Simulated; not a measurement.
```
CELL_PARAMETERS angstrom
     10.07301    -0.03012    -1.61488
     -0.04891     4.81066    -0.19899
      0.04588    -0.20406     5.36749
ATOMIC_POSITIONS crystal
  Si 0.09548 0.47374 0.71234
  Hf 0.64619 0.42631 0.70747
  Si 0.40027 0.53968 0.30759
  Hf 0.87237 0.58296 0.26706
  Hf 0.35198 0.93616 0.77698
  Si 0.87978 0.00146 0.83677
  Hf 0.15392 0.07679 0.24363
  Hf 0.63407 0.00378 0.19624
  O  0.02040 0.26527 0.88844
  O  0.53061 0.16673 0.87196
  O  0.46052 0.74033 0.10506
  O  0.97024 0.88110 0.12220
  O  0.47467 0.66605 0.60635
  O  0.94973 0.74449 0.64916
  O  0.03618 0.37736 0.40322
  O  0.52144 0.26907 0.36938
  O  0.18957 0.73337 0.87509
  O  0.74811 0.76186 0.91714
  O  0.29970 0.28813 0.13148
  O  0.78573 0.24378 0.03604
  O  0.22824 0.24258 0.63027
  O  0.78204 0.15506 0.57126
  O  0.26893 0.76464 0.39158
  O  0.69984 0.65933 0.38329
```

All values below come from PBE (plane waves to 420 eV, PAW). No spin–orbit coupling; PBE gaps are too small against experiment. Its k-point mesh 2×4×4, Fermi–Dirac width 0.01 eV.

Question: Give the composition and order of this alloy cell, and its volume, bond lengths and gap.

Answer: A 24-atom cell of (Hf,Si)O2 started in the monoclinic (baddeleyite) structure, site fractions Hf 0.625, Si 0.375, short-range order -0.30 among the nearest mixed sites of the first mixed sublattice (0 is random, a negative value favours unlike neighbours), space group P1 at the end, its cell sheared by up to 5° against the end member's.
| Property | Value |
|---|---|
| volume per atom | 10.83 Å³ |
| Hf–O bonds (within 1.22 times the sum of covalent radii) | 2.164 Å on average, from 1.981 to 2.566 (34) |
| O–Si bonds (within 1.22 times the sum of covalent radii) | 1.794 Å on average, from 1.676 to 1.992 (16) |
| check of the structure type | not passed: over a tenth of the atoms count other neighbours than the ideal type within 1.2 times their shortest bond (scaled by covalent radii), so no mixing enthalpy is given |
| PBE gap over the mesh and listed points off it | 4.08 eV |
